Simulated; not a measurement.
Consider TeO2 in the fluorite structure (space group Fm-3m, No. 225; a = 5.3234 Å; a hypothetical phase, not in the database extracts checked).

The values are results of PBEsol, no spin-orbit coupling, earlier PAW set, not measurements.

One change was made to it. Results:

```json
[
 {"quantity": "band gap", "base": "0.73 eV", "after": "0.72 eV"},
 {"quantity": "width of the top valence band", "base": "3.35 eV", "after": "3.41 eV"},
 {"quantity": "volume per atom", "base": "12.57 Å³", "after": "12.45 Å³"}
]
```

Question: Which of these changes matches the shifts?
A) pressure 4.2 GPa
B) pressure 1.8 GPa
C) pressure −2 GPa
D) pressure 60 GPa
E) pressure 9 GPa

Answer: B, pressure 1.8 GPa. For comparison, pressure 4.2 GPa gives a volume of 12.29 Å³ per atom.

With Te present, leaving out spin-orbit coupling can change the band edges. Load acts through the strain it causes; cell and atoms are relaxed under it. Stability against distortions was not tested. No other phases were tried under pressure.
